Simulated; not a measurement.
## OH on the (10-10) surface of alpha quartz (every outer O closed by H; a constructed slab, bottom: O), one in a cell of 28 Å², started at the site 'over H at depth 0.9 Å'

Host crystal: alpha quartz, with a band gap (PBE, scalar-relativistic without spin-orbit coupling).

All values below come from PBE (plane waves to 420 eV, PAW).

Set-up: 29 atoms, 12.2 Å thick at the start with caps and adatoms under the adsorbate (thin: gaps and levels are the slab's own); mesh 4x4x1; 0.01 eV smearing; dipole correction on; 13 atoms held, the rest relaxed; no symmetry held; spin-polarised, ending with about 1.0 μB a cell; orders that need a larger cell were not tried, no spin-orbit, no U, no dispersion correction. At the end, apart from the H taken from the surface (1.00 Å), the nearest host atom to the adsorbate's O is an O at 2.29 Å. In PBE it is, or lies within 0.03 eV of, the lowest of the starts that converged.

- energy of the end state, in which the adsorbate took H from the surface and left as H2O, against H2O(g) − ½ H2(g): 2.54 eV
- gap of the slab on its k-mesh: 1.29 eV (up to the empty level of the hole, which sits mainly on the surface O that lost its H)
- highest filled level below the top vacuum level: 6.71 eV
- change of the step from the bottom to the top vacuum level, against the clean slab: 0.060 eV
- energy released by relaxation: 7.56 eV (mostly strain of the start, which put the OH very close to a surface OH group)
- height of the binding atom over the mean of the host atoms within 0.3 Å of the top one: 1.102 Å
- magnetic moment of the cell: 1.00 μB
- largest move of a host atom: 1.43 Å (the H that went to the adsorbate)
- caution: the clean host was not checked against rearrangement in a larger or rattled cell
- caution: the energy includes the H transfer and the turning of the surface groups, so it is not that of an intact adsorbed OH
- note: in the relaxation the adsorbate left its starting site by 1.0 Å
- cost: about 2.2 core-hours (a rough figure)

A negative adsorption energy means that the adsorbate is more stable on the surface than in its reference.
